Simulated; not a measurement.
# Cd, alloy series

Base system: Cd in the hcp (Mg type) structure (space group P6_3/mmc, No. 194; a = 3.016 Å, c = 5.819 Å).

The other end (x = 1) is Be in the hcp (Mg type) structure (space group P6_3/mmc, No. 194): 7.91 Å³/atom, gap zero.

Be replaces a fraction x of Cd; each row is one arrangement (x, atoms in the cell, starting space group or random), fully relaxed.

Level of theory: PBE (PAW, spin-orbit coupling left out).

```csv
Be fraction x,volume per atom (Å³/atom)
0,22.921
"0.375 (P3m1, 8 atoms)",17.519
"0.5 (Pmm2, 8 atoms)",?
"0.75 (Pmm2, 4 atoms)",11.886
"0.75 (Pmmn, 8 atoms)",11.812
1,7.909
```

Fit V(x) = (1 − x) V(0) + x V(1) − b x(1 − x) with the ends held (b = 0 is Vegard's rule) to the rows shown and predict the withheld row.

Least squares on the printed values gives b = -0.99 Å³/atom (largest residual 0.039 Å³/atom); this predicts 15.661 Å³/atom, against 15.415 Å³/atom from the straight line alone, and the run gives 16.086 Å³/atom, 0.425 higher.

Each cell is one ordered arrangement of few atoms, which overstates ordering effects compared with a random alloy. Whether these cells are dynamically stable was not tested. Pure Be stays hcp, with a smaller c/a than Cd. The mixed cells changed shape so far on relaxing that they are other structures than hcp, so b is not the bowing of an hcp solid solution, and a smooth curve through them need not predict the next arrangement.
